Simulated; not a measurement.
A bare Ag wire along [110], 19 atoms a period, relaxed period 2.874 Å, atoms relaxed at each strain.

| strain | energy (meV a period) | axial force (nN) |
|---|---|---|
| -0.015 | +31.0 | -2.39 |
| +0.015 | +27.4 | +1.95 |

The numbers are results of PBE (plane waves to 420 eV, PAW), not measurements. Mesh 1×1×22. No spin polarisation. It repeats along c; a and b span vacuum. An idealised model, cut from the bulk lattice. Only distortions within the start's symmetry and period were free. Values not marked SOC lack spin–orbit coupling. Buckling under compression is shut out by symmetry and the short period. Energies are free energies at a Fermi–Dirac width of 0.05 eV, from the unstrained cell.

Largest distance between nuclei across the axis 11.4 Å.

Task: Work out the axial stiffness dF/dε in two ways, and what it means for a modulus.

Result: From the forces: (+1.95 − (-2.39))/0.030 = 145 nN. From the energies: (E₊ + E₋)/(ε² c) = 0.0584 eV/(0.015² × 2.874 Å) = 90.3 eV/Å = 145 nN. The two agree to within 1 %. A modulus needs an area, which is a convention at this size: a disc as wide as the nuclei (11.4 Å) gives 142 GPa, one 2.5 Å wider 96 GPa.
